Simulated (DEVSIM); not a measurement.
Structure: W/ZrO2/p-GaAs capacitor, at 300 K.

```csv
layer (left to right),material,thickness (nm),Na (cm⁻³)
1,ZrO2,5.80,-
2,GaAs,1300,1.3e17
```

Metal gate on the left, work function 4.6 eV. Fixed charge at the semiconductor interface 0 cm⁻² (in units of +e); no interface traps.

Constants are typed, rounded textbook-type inputs, not results; the design itself was drawn at random and stands for no fabricated device. Values at 300 K.

```csv
parameter,ZrO2,GaAs
gap (eV),5.7,1.424
affinity (eV),2.6,4.07
permittivity,25,12.9
Nc (cm⁻³),-,4.7e17
Nv (cm⁻³),-,9e18
```

DEVSIM, 1D Poisson equation in equilibrium, Boltzmann statistics, complete ionisation; no quantum confinement or tunnelling. Metal contacts follow the ideal Schottky-Mott rule: no Fermi-level pinning, no interface dipoles.

Task: Tabulate band edges, carrier densities and field at 0.0 V on the gate.

Result: Energies count from the Fermi level of the right contact; mesh points crowd at the junctions.

| x (μm) | Ec (eV) | Ev (eV) | n (cm⁻³) | p (cm⁻³) | field (V/cm) |
|---|---|---|---|---|---|
| 0.000 | 2.000 | -3.700 | < 1e2 | < 1e2 | 83000 |
| 0.0009740 | 2.008 | -3.692 | < 1e2 | < 1e2 | 83000 |
| 0.002516 | 2.021 | -3.679 | < 1e2 | < 1e2 | 83000 |
| 0.004165 | 2.035 | -3.665 | < 1e2 | < 1e2 | 83000 |
| 0.005674 | 2.047 | -3.653 | < 1e2 | < 1e2 | 83000 |
| 0.006704 | 0.593 | -0.831 | 5.2e7 | 97000 | 160000 |
| 0.008703 | 0.624 | -0.800 | 1.5e7 | 330000 | 160000 |
| 0.01477 | 0.715 | -0.709 | 450000 | 1.1e7 | 140000 |
| 0.02458 | 0.848 | -0.576 | 2600 | 1.9e9 | 130000 |
| 0.04523 | 1.071 | -0.353 | < 1e2 | 1.1e13 | 89000 |
| 0.08450 | 1.283 | -0.141 | < 1e2 | 3.9e16 | 22000 |
| 0.2038 | 1.315 | -0.110 | < 1e2 | 1.3e17 | ≈ 0 |
| 0.4099 | 1.315 | -0.110 | < 1e2 | 1.3e17 | ≈ 0 |
| 0.7572 | 1.315 | -0.110 | < 1e2 | 1.3e17 | ≈ 0 |
| 1.087 | 1.315 | -0.110 | < 1e2 | 1.3e17 | ≈ 0 |
| 1.195 | 1.315 | -0.110 | < 1e2 | 1.3e17 | ≈ 0 |
| 1.252 | 1.315 | -0.110 | < 1e2 | 1.3e17 | ≈ 0 |
| 1.279 | 1.315 | -0.110 | < 1e2 | 1.3e17 | ≈ 0 |
| 1.296 | 1.315 | -0.110 | < 1e2 | 1.3e17 | ≈ 0 |
| 1.301 | 1.315 | -0.110 | < 1e2 | 1.3e17 | ≈ 0 |
| 1.304 | 1.315 | -0.110 | < 1e2 | 1.3e17 | ≈ 0 |
| 1.306 | 1.315 | -0.110 | < 1e2 | 1.3e17 | ≈ 0 |
